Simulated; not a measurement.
Consider HfN in the rock salt structure (space group Fm-3m, No. 225; a = 4.5482 Å; relaxed with 0.1 eV smearing). Axes: x, y, z lie along the cube axes.

Method: PBE, no SOC.

Before the change:

```
Property                        Result
-----------------------------  -------
Shortest interatomic distance  2.274 Å
```

Modification: a pure shear with ε_xy = ε_yx = 0.0143, atoms relaxed at fixed cell.

Q: What happens to the energy relative to the base?

A: The energy goes up by 3.5 meV/atom.

Q: How does this affect the stress?

A: The stress (xx, yy, zz, yz, xz, xy; compression positive) comes out as (0.1, 0.1, 0.0, 0.0, 0.0, -3.4) GPa.

Q: What does the calculation give for the shortest interatomic distance after the change?

A: The shortest interatomic distance remains 2.274 Å.

The cells carry an imposed strain or load. Whether these cells are dynamically stable was not tested. The final runs are not spin-polarised. An odd electron count without spin: HfN.
